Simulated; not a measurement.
**Thickness series in GaP**

The parent structure is GaP in the zinc blende structure (space group F-43m, No. 216; a = 5.506 Å). Axes: x, y, z lie along the cube axes.

Free-standing slabs (2 atom(s) a layer) normal to [110] with 15 Å of vacuum; in-plane cell held at bulk.

The values are results of DFT with PBE, PAW potentials and a 420 eV plane-wave cutoff, no spin-orbit coupling, not measurements.

Notes on the quantities. excess energy per area of both faces: slab less bulk energy over the cell's area: twice a surface energy.

```tsv
variant	excess energy per area of both faces	band gap	shortest interatomic distance	thickness between the outermost nuclei	smallest direct gap
base	–	1.58 eV	4.505 bohr	–	1.58 eV
1 layer	–	zero	4.140 bohr	–	–
2 layers	1.14 J/m²	1.90 eV	4.357 bohr	2.34 Å	2.05 eV
3 layers	1.60 J/m²	0.51 eV	4.432 bohr	4.31 Å	0.91 eV
4 layers	1.48 J/m²	1.30 eV	4.432 bohr	6.28 Å	1.86 eV
5 layers	1.51 J/m²	1.05 eV	4.426 bohr	8.19 Å	1.71 eV
6 layers	1.50 J/m²	1.19 eV	4.429 bohr	10.15 Å	1.75 eV
7 layers	1.51 J/m²	1.04 eV	4.427 bohr	12.09 Å	1.67 eV
```

Slab and bulk use different k-meshes, which limits the precision of the excess energy. Stability against distortions was not tested. The real GaP has an indirect gap at ambient pressure; PBE orders its close-lying valleys differently. All final runs are without spin polarisation. A zero or small gap of GaP can be the functional's error rather than a property of the material.
